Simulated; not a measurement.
Starting structure for Si on the 1x1 (0001) surface of hcp Ru, one in a 2x2 cell, started at the site 'bridge Ru-Ru (span 2.7 Å)'.

```yaml
crystal:
  lattice:
    - [5.44280, 0.00000, 0.00000]
    - [-2.72140, 4.71360, 0.00000]
    - [0.00000, 0.00000, 25.50000]
  atoms:
    - { symbol: Ru, position: [0.33333, 0.16667, 0.37633] }
    - { symbol: Ru, position: [0.33333, 0.66667, 0.37633] }
    - { symbol: Ru, position: [0.83333, 0.16667, 0.37633] }
    - { symbol: Ru, position: [0.83333, 0.66667, 0.37633] }
    - { symbol: Ru, position: [0.16667, 0.33333, 0.45766] }
    - { symbol: Ru, position: [0.16667, 0.83333, 0.45766] }
    - { symbol: Ru, position: [0.66667, 0.33333, 0.45766] }
    - { symbol: Ru, position: [0.66667, 0.83333, 0.45766] }
    - { symbol: Ru, position: [0.33333, 0.16667, 0.54234] }
    - { symbol: Ru, position: [0.33333, 0.66667, 0.54234] }
    - { symbol: Ru, position: [0.83333, 0.16667, 0.54234] }
    - { symbol: Ru, position: [0.83333, 0.66667, 0.54234] }
    - { symbol: Ru, position: [0.16667, 0.33333, 0.62367] }
    - { symbol: Ru, position: [0.16667, 0.83333, 0.62367] }
    - { symbol: Ru, position: [0.66667, 0.33333, 0.62367] }
    - { symbol: Ru, position: [0.66667, 0.83333, 0.62367] }
    - { symbol: Si, position: [0.16667, 0.08333, 0.71230] }
```

Calculation: PBE (plane waves to 420 eV, PAW).

Set-up: 17 atoms, 6.3 Å thick at the start under the adsorbate (thin: gaps and levels are the slab's own); mesh 6x6x1; 0.1 eV smearing; dipole correction on; 8 atoms held, the rest relaxed; held to the start's symmetry, so lower structures may exist; no spin, no spin-orbit, no U, no dispersion correction. Held atoms (counted from 1): 1, 2, 3, 4, 5, 6, 7, 8.

Q: Which atoms move most when this structure relaxes, how far, and what energy is gained?

A: the energy falls by 1.02 eV. At the end it is bonded to 3 Ru. In PBE it is, or lies within 0.03 eV of, the lowest of the starts that converged. Moves over a fifth of the largest (Å, atoms counted from 1):

```tsv
atom	Δx	Δy	Δz
Si17	0.68	0.39	-0.53
```

Path of the relaxation:

| step | E − E_final (eV) | largest force component (eV/Å) |
|---|---|---|
| 1 | 1.017 | 2.588 |
| 2 | 0.481 | 1.479 |
| 4 | 0.284 | 0.418 |
| 5 | 0.207 | 0.357 |
| 6 | 0.114 | 0.383 |
| 7 | 0.036 | 0.176 |
| 9 | 0.000 | 0.016 |
| 10 | 0.000 | 0.016 |
